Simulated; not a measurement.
**The (100) surface of fcc La in its 1x1 cell, outermost plane spacing 2.64 Å in the ideal cut**

The numbers are results of PBE (plane waves to 420 eV, PAW), not measurements.

Slab: 5 atoms, 10.6 Å thick at the start; k 10x10x1, smearing 0.1 eV, dipole-corrected; all atoms relaxed; symmetry of the start imposed; no spin, no spin-orbit, no U.

```
Property                                                               Value
-----------------------------------  ---------------------------------------
surface energy (mean of both faces)                               0.70 J/m^2
surface energy before relaxation                                   0.72 J/m²
work function of the top face                                        2.83 eV
energy released by relaxation                                       0.042 eV
cost                                 about 2.1 core-minutes (a rough figure)
```
